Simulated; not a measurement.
Reference: AlN (F-43m), r2SCAN with spin-orbit coupling, rigid bands (plane waves, PAW); axes and stresses refer to this cell.

```yaml
crystal:
  lattice:
    - [0.00000, 2.18887, 2.18887]
    - [2.18887, 0.00000, 2.18887]
    - [2.18887, 2.18887, 0.00000]
  atoms:
    - { symbol: Al, position: [0.00000, 0.00000, 0.00000] }
    - { symbol: N, position: [0.25000, 0.25000, 0.25000] }
```

hole conductivity mass: 1.44 mₑ
electron conductivity mass: 0.38 mₑ
band gap: 3.93 eV

Problem. After one change the values are hole conductivity mass 0.81 mₑ; electron conductivity mass 0.41 mₑ; band gap 3.35 eV. What was changed between the two runs?
A. uniaxial stress along [001] of 13.5 GPa (compression positive)
B. hydrostatic pressure of -13.5 GPa (compression positive)
C. uniaxial stress along [110] of -13.5 GPa (compression positive)

Solution. A, uniaxial stress along [001] of 13.5 GPa (compression positive)

Masses are for dilute carriers at 300 K, harmonic means over directions unless an axis is named. Stresses and pressures are the targets of the relaxation.  The structure type is held under load, also where the real crystal would transform.

AlN (F-43m) is not the form stable at room temperature and pressure; it is a metastable, high-pressure, high- or low-temperature or hypothetical form.
